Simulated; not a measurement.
Worked calculations on one periodic cell of amorphous Ti20O38: Ti20O38, 58 atoms, volume 787.6 Å³, made by a melt-quench on the CHGNet potential and relaxed with DFT. O atoms were pushed apart under 1.9 Å during the dynamics, to hinder bonds among them. It is a model cell: composition and starting density were chosen by hand, and all elements were melted together. The numbers are results of PBE, scalar-relativistic without spin-orbit coupling (plane waves to 420 eV, PAW), not measurements. Sampling: a 2×2×2 Γ-centred mesh; Fermi-Dirac width 0.02 eV; no spin polarisation. Its volume was held where the quench left it, its shape was free, and it stands at a mean pressure of 1.9 GPa with stress components up to 2.0 GPa; the relaxation ran on the zone centre alone. Its density went from a set 3.30 to 3.30 g/cm³. The cell is small and was quenched far faster than a real film, so it is one sample of the glass.

Question: Count formal charges (Ti +4, O -2). What does the count lead one to expect at the Fermi level, and what does the calculation give?

Answer: 20 × (+4) + 38 × (-2) = +4. 4 electrons are left on cation states, in cation-cation bonds, defect levels or the conduction band. On this mesh the highest filled and lowest empty level lie 0.08 eV apart, which parts defect or band states and needn't be the band gap. Spin was not tried: electrons left on Ti can localise as Ti³⁺ with a moment, which this unpolarised PBE run can't show and which would change these levels.

The cell was scaled and its atoms relaxed again at each volume (the zone centre alone): 716.8 Å³, 5.21 GPa; 787.6 Å³, 1.91 GPa; 834.9 Å³, -1.33 GPa.

Question: Estimate the bulk modulus over this range from B = −dP/d ln V.

Answer: Between the ends: −(-1.33 − 5.21) / ln(834.9/716.8) = 43 GPa, a mean over the range at 0 K with the atoms relaxed. It is no purely elastic modulus: pressure changes less steeply with ln V on compression than on expansion, and some atoms move far as the cell is compressed. Such rearrangement relieves pressure and lowers the estimate.
